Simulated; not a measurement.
## SnS: uniaxial strain ε_zz = −0.96 %

Consider SnS in the GeS type structure (space group Pnma, No. 62; a = 10.912 Å, b = 3.953 Å, c = 4.112 Å). Axes: x, y, z lie along a, b, c of the conventional cell.

Perturbation: the cell is compressed by 0.96 % along z with no lateral relaxation; the atoms relax in the strained cell.

Level of theory: PBEsol-D3(BJ) (plane waves to 420 eV, PAW, without spin-orbit coupling). Γ-centred 3×8×8 mesh, Fermi–Dirac width 0.05 eV.

```tsv
quantity	base	changed	shift
space group	Pnma (No. 62)	Pnma (No. 62)	–
shortest interatomic distance	2.611 Å	2.607 Å	-0.0046 Å
energy relative to the base (free energy F)	0 meV/atom	+0.4 meV/atom	+0.4 meV/atom
pressure (mean of the normal stresses, compression positive)	0.00 GPa	0.44 GPa	+0.44 GPa
band gap	0.30 eV	0.18 eV	-0.12 eV
gap character	indirect, Γ–Z (83 % along) → Γ	indirect, Γ–Z (83 % along) → Γ	–
smallest direct gap	0.79 eV	0.74 eV	-0.05 eV
width of the top valence band	2.17 eV	2.25 eV	+0.08 eV
largest internal atomic displacement	–	0.029 Å	–
stress (xx, yy, zz, yz, xz, xy; compression positive)	–	(0.30, 0.44, 0.58, 0.00, 0.00, 0.00) GPa	–
```

No phonon test of stability was made. A zero or small gap of SnS under uniaxial strain ε_zz = −0.96 % can be the functional's error rather than a property of the material.

The program is a quantum-chemistry and plane-wave code.
